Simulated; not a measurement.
Defect: interstitial Cu in theta Al2O3, charge state +1. Level of theory: PBE, PAW (plane waves to 420 eV).

Settings: 120 host sites, the relaxed PBE lattice, the Γ point alone, smearing 0.01 eV, spin-restricted, no image-charge correction. Energies are static. The host's phase is taken as given; its stability against other phases was not computed. The charge state is imposed; whether it is stable for some Fermi level was not computed. Sites that were not tried may lie lower.

Barriers: single points on a 2×2×2 k-point mesh shifted by half a step at the bands' geometries.

The step: one Cu atom jumps by itself. Atoms about the jump, Cartesian Å from the middle of the jump, before and after:

| atom | x0 | y0 | z0 | x1 | y1 | z1 |
|---|---|---|---|---|---|---|
| Cu1 | 0.00 | -0.74 | 0.00 | 0.00 | 0.74 | 0.00 |
| O2 | 1.51 | 0.06 | -0.55 | 1.51 | -0.06 | -0.55 |
| O3 | -1.51 | -1.54 | 0.55 | -1.28 | -1.44 | 0.61 |
| O4 | -1.28 | 1.44 | 0.61 | -1.51 | 1.54 | 0.55 |
| Al5 | 1.83 | 0.05 | 1.29 | 1.83 | -0.05 | 1.29 |
| O6 | 0.35 | 0.01 | 2.39 | 0.35 | -0.01 | 2.39 |
| Al7 | -1.66 | 0.04 | 1.85 | -1.66 | -0.04 | 1.85 |
| Al8 | -1.83 | -1.52 | -1.29 | -1.65 | -1.45 | -1.13 |
| Al9 | -1.65 | 1.45 | -1.13 | -1.83 | 1.52 | -1.29 |
| O10 | -0.35 | -1.48 | -2.39 | -0.29 | -1.44 | -2.33 |
| O11 | -0.29 | 1.44 | -2.33 | -0.35 | 1.48 | -2.39 |
| O12 | -2.63 | 0.01 | -1.46 | -2.63 | -0.01 | -1.46 |
| Al13 | 1.66 | -1.51 | -1.85 | 1.59 | -1.52 | -1.77 |
| Al14 | 1.59 | 1.52 | -1.77 | 1.66 | 1.51 | -1.85 |
| O15 | 1.28 | -2.91 | -0.61 | 1.23 | -2.95 | -0.59 |
| O16 | 1.23 | 2.95 | -0.59 | 1.28 | 2.91 | -0.61 |
| O17 | 2.63 | -1.49 | 1.46 | 2.63 | -1.57 | 1.47 |
| O18 | 2.63 | 1.57 | 1.47 | 2.63 | 1.49 | 1.46 |
| O19 | -3.46 | 0.01 | 1.43 | -3.46 | -0.01 | 1.43 |
| Al20 | 1.65 | -2.92 | 1.13 | 1.63 | -2.98 | 1.13 |
| Al21 | 1.63 | 2.98 | 1.13 | 1.65 | 2.92 | 1.13 |
| Al22 | -1.59 | -3.00 | 1.77 | -1.55 | -2.94 | 1.74 |
| O23 | 1.70 | -0.02 | -3.11 | 1.70 | 0.02 | -3.11 |
| Al24 | -1.55 | 2.94 | 1.74 | -1.59 | 3.00 | 1.77 |
| O25 | -1.70 | -1.45 | 3.11 | -1.70 | -1.47 | 3.14 |
| O26 | 0.29 | -2.91 | 2.33 | 0.30 | -2.94 | 2.37 |
| O27 | -1.70 | 1.47 | 3.14 | -1.70 | 1.45 | 3.11 |
| O28 | 0.30 | 2.94 | 2.37 | 0.29 | 2.91 | 2.33 |
| Al29 | -0.17 | -0.01 | -3.75 | -0.17 | 0.01 | -3.75 |
| Al30 | 0.17 | -1.47 | 3.75 | 0.16 | -1.47 | 3.77 |
| Al31 | 0.16 | 1.47 | 3.77 | 0.17 | 1.47 | 3.75 |

Question: Where do these atoms stand at the saddle point, and how high is it?

Answer: 
```tsv
atom	x	y	z
Cu1	-0.17	-0.01	0.06
O2	1.55	0.00	-0.59
O3	-1.39	-1.47	0.58
O4	-1.39	1.47	0.58
Al5	1.86	0.00	1.26
O6	0.36	0.00	2.37
Al7	-1.73	0.00	1.91
Al8	-1.73	-1.49	-1.21
Al9	-1.73	1.49	-1.21
O10	-0.31	-1.46	-2.36
O11	-0.31	1.46	-2.35
O12	-2.63	0.00	-1.47
Al13	1.61	-1.51	-1.79
Al14	1.61	1.51	-1.79
O15	1.24	-2.93	-0.60
O16	1.24	2.92	-0.60
O17	2.64	-1.53	1.46
O18	2.64	1.53	1.46
O19	-3.48	0.00	1.43
Al20	1.64	-2.95	1.12
Al21	1.64	2.95	1.12
Al22	-1.56	-2.97	1.74
O23	1.70	0.00	-3.12
Al24	-1.56	2.96	1.74
O25	-1.71	-1.46	3.13
O26	0.29	-2.92	2.34
O27	-1.71	1.46	3.13
O28	0.29	2.92	2.35
Al29	-0.16	0.00	-3.75
Al30	0.18	-1.47	3.75
Al31	0.18	1.47	3.75
```
It lies 0.11 eV above the start and 0.11 eV above the end. The program found a first-order saddle point.
